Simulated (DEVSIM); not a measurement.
Model (solved in DEVSIM): 1D drift-diffusion, Boltzmann statistics, complete ionisation; no tunnelling, impact ionisation, image-force lowering or self-heating.

Structure: abrupt GaP n-p junction, at 300 K.

```csv
layer (left to right),material,thickness (μm),Nd (cm⁻³),Na (cm⁻³),τn (s),τp (s)
1,GaP,2.60,4.7e17,-,2.3e-6,2.3e-6
2,GaP,0.410,-,2.3e15,2.3e-6,2.3e-6
```

Left contact: ohmic. Right contact: ohmic. Voltage is applied to the left contact. Recombination: SRH at mid-gap, Auger. Mobility is μmin + (μ − μmin)/(1 + (N/Nref)^α).

Constants are typed, rounded textbook-type inputs, not results; the design itself was drawn at random and stands for no fabricated device. Values at 300 K; Nc and Nv go as T^1.5, mobilities as T to minus their exponent, the gap by Varshni's rule with the affinity fixed.

| parameter | GaP |
|---|---|
| gap (eV) | 2.26 |
| affinity (eV) | 3.8 |
| permittivity | 11.1 |
| Nc (cm⁻³) | 1.8e19 |
| Nv (cm⁻³) | 1.9e19 |
| μn (cm²/Vs) | 250 |
| μp (cm²/Vs) | 150 |
| μn,min | 10 |
| μp,min | 10 |
| Nref,n | 4.4e18 |
| Nref,p | 1e18 |
| αn | 0.8 |
| αp | 0.85 |
| T exponent of μn | 1.6 |
| T exponent of μp | 1.98 |
| Cn (cm⁶/s) | 1e-30 |
| Cp (cm⁶/s) | 1e-30 |
| Varshni α (eV/K) | 0.00058 |
| Varshni β (K) | 372 |

One input was changed, with this effect: dark forward voltage at 1 A/cm² 1.661 → 1.249 V; dark forward voltage at 100 A/cm² 1.815 → 1.490 V; potential step across the device at zero bias 1.933 → 1.657 V.

Q: Which change was it?
A) minority lifetime in layer 2 2.3e-06 → 2.3e-07 s
B) constant mobility in place of the doping-dependent one
C) thickness of layer 1 2.6 → 0.52 μm
D) Auger recombination switched off
E) temperature 300 → 450 K

A: E, temperature 300 → 450 K
